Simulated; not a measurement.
**Input and output of a self-consistent single point for CsBr (P1, 2 atoms in the cell) (unnamed code)**

Method: HSE06, default PAW files made with PBE (plane waves; the unnamed code).

Input:

Unnamed-code input:
```yaml
crystal:
  lattice:
    - [4.325620, 0.000000, 0.000000]
    - [0.000000, 4.325620, 0.000000]
    - [0.000000, 0.000000, 4.325620]
  atoms:
    - { symbol: Cs, position: [0.005082, 0.012150, -0.016521] }
    - { symbol: Br, position: [0.494918, 0.487850, 0.516521] }
basis:
  ecutwfc: 30.9 Ry
kpoints:
  mp_grid: { grid: [4, 4, 4], shift: [0.5, 0.5, 0.5] }
hamiltonian:
  xc: hse06
  pseudopotentials: { kind: paw }
scf:
  occupations: { method: fixed }
output:
  forces: true
  eigenvalues: true
  stress: true
```

The program printed (abridged):

```
WARN output.stress: scf.convergence.dr2_threshold = 1e-7 eV (the SCF's general default) is looser than the 2e-10 eV advised for a printed stress (1e-10 eV for …
WARN output.stress: scf.exx.energy_threshold = 1e-6 eV is looser than the 2e-8 eV advised for a stress under a hybrid functional (1e-8 eV for each atom of the …
WARN dft: RAYON_NUM_THREADS=1 ignored (pool sized by the plan → 1); use --threads N
Pseudopotentials: kind: paw
Pseudopotential: Cs, paw, valence charge 9
Pseudopotential: Br, paw, valence charge 7
davidson cushion auto → on  (no smearing: the cushion is to keep the highest requested band from converging to the state above it …
Crystal: 2 atoms, lattice volume = 80.937 Å³
Basis set: ecut = 420.4159175005146 eV, 1575 PW (Γ), exchange–correlation on 60×60×60 points (8 copies of the dense FFT grid, shifted against one another)
Bands: 12, of which v1, the nominal top of the filled ones, is band 8 counted from 1 (7 counted from 0)
Symmetry: 1 space group operations
Space group: P1 (ITA 1), of the structure as read, at distance tolerance 4.3e-5 Å
k-points: 32 of 64 (time reversal used)
PAW frozen core: Cs, regenerated for the run's functional, and the local potential with it
PAW frozen core: Br, regenerated for the run's functional, and the local potential with it
Initial density: superposition of atomic densities (neutral atoms: chi_scale 0, normalization atom), corrected by the library's trained network
Initial wavefunctions: pseudopotential atomic-orbital guess
Eigensolver: davidson
Functional: x = pbe(κ = 0.804, μ = 0.2195149727645171), c = pbe(β = 0.06672455060314922), warm-up for x = pbe(κ = 0.804, μ = 0.2195149727645171) + 0.25 (exact − pbe) at short range (hse, ω = 0.20786987370883472 Å⁻¹), c = pbe(β = [...]
   [... inner SCF lines left out ...]
SCF 1 stopped early in 2 iterations: F = -8457.460301 eV  dr2 = 3.44e-5
Functional: x = pbe(κ = 0.804, μ = 0.2195149727645171) + 0.25 (exact − pbe) at short range (hse, ω = 0.20786987370883472 Å⁻¹), c = pbe(β = 0.06672455060314922); HSE06 as pw.x's `hse` composes it (authors' and Libxc's form: `xc: wpbeh`)
Exchange kernel: α = 0.2500, screened, ω = 0.2079 Å⁻¹, Wigner–Seitz truncation, v(0) = 1040.4588 eV·Å³, q-mesh 4×4×4, nearest image of the exchange supercell L = 17.30 Å, pair-density grid 18×18×18, without the augmentation charges, whose exchange [...]
SCF 2 stopped early in 6 iterations: F = -8464.447005 eV  dr2 = 1.15e-7
hybrid outer 1: dexx = +2.313e-3 eV, tail = 8.27e-6 eV
Exchange kernel: α = 0.2500, screened, ω = 0.2079 Å⁻¹, Wigner–Seitz truncation, v(0) = 1040.4588 eV·Å³, q-mesh 4×4×4, nearest image of the exchange supercell L = 17.30 Å, pair-density grid 18×18×18, without the augmentation charges, whose exchange [...]
SCF 3 converged in 4 iterations: F = -8464.447300 eV  dr2 = 3.38e-10
hybrid outer 2: dexx = +1.387e-7 eV, tail = 3.81e-9 eV, Δε = 5.93e-4 eV (about 1.10e-5 eV left of the loop's levels), ΔF = 1.66e-4 eV/Å (tail 8.27e-5)
hybrid SCF converged: 2 outer / 10 inner (+2 warm-up), last move |dexx| = 1.39e-7 eV, tail = 3.81e-9 eV
Stability not checked (fock_operator)
Free energy (F): -8464.447300 eV
Frozen-core exchange: fock
Harris-Foulkes:  -8464.447300 eV  (|F-HF|=1.22e-10)
Internal energy: -8464.447300 eV  (E = F + TS)
E sigma→0 (E₀):  -8464.447300 eV
Fermi energy:    1.882382 eV
--- Per-component energies (eV) ---
  E_band       = -80.636079
  E_kinetic    = 276.458648
  E_local      = -425.130786  (includes V_loc(G=0)·N_el)
  E_nonlocal   = 100.054932
  E_hartree    = 126.074850
  E_xc         = -349.082602
  E_vxc        = -185.977090  (∫ρ·V_xc dr)
  E_exx        = -29.489694  (= α·E_x^exact, valence–valence)
  E_paw        = -7381.479515  (= ΣΔE_a)
  E_vpaw       = -39.211877  (= ΣTr[D̂ρ^β])
  E_aug_tail   = -0.000002  (compensation charges beyond the density's cutoff)
  E_ewald      = -781.332111
  E_core_change = -0.521018  (= ΣΔE_core)
  E_smearing   = -0.000000  (= −TS)
  E_closure    = -0.000001  (closes the sum)
  Σ components = -8464.447300   (vs F -8464.447300, Δ=-1.82e-12)
--- Forces (eV/Å), atoms counted from 1 ---
  atom   1  Cs    -0.03619769    -0.08436188     0.11179063
  atom   2  Br     0.03621326     0.08437583    -0.11180821
  max |Σ_I F_I| component: 1.76e-5 eV/Å
--- Stress (GPa, compression-positive) ---
        0.467591       0.040811      -0.054237
        0.040811       0.449888      -0.126754
       -0.054237      -0.126754       0.433139
  P = ⅓ Tr σ = 0.4502 GPa (4.502 kbar)
  The stress holds the Pulay correction. Without it, at fixed plane waves, as pw.x and ABINIT print it: P = 0.4237 GPa
--- Band table (eV; the first three rows and the last of 32) ---
  k-point 0: bands = ["-19.0291", "-11.3208", "-4.7415", "-4.7391", "-4.6395", "1.6212", "1.8740", "1.8816", "8.5829", "8.7853", "8.8024", "11.8462"]
  k-point 1: bands = ["-18.9922", "-11.3058", "-5.0303", "-4.6713", "-4.6543", "1.0307", "1.7113", "1.8670", "9.3083", "9.7687", "10.4145", "11.3413"]
  k-point 2: bands = ["-18.9922", "-11.3061", "-5.0287", "-4.6716", "-4.6543", "1.0300", "1.7109", "1.8636", "9.3214", "9.7654", "10.4407", "11.3192"]
  k-point 31: bands = ["-18.9920", "-11.3074", "-5.0258", "-4.6736", "-4.6541", "1.0314", "1.6992", "1.8767", "9.3017", "9.7859", "10.3685", "11.4201"]
```

The run converged, with 12 iterations in all over 3 SCF loops.

The starting cell comes from a database of computed structures (which also holds hypothetical and non-ambient phases and stackings), without a prior relaxation at this level. Its atoms were displaced at random from the sites of space group no. 221. The unnamed code's pressure includes its estimate of the finite-basis (Pulay) stress. Another mesh or the band path of this cell gives a smaller gap than the levels on this shifted mesh, so a gap read from the band table is not converged in the mesh.

Cost on one core of a shared machine: roughly 60 s.
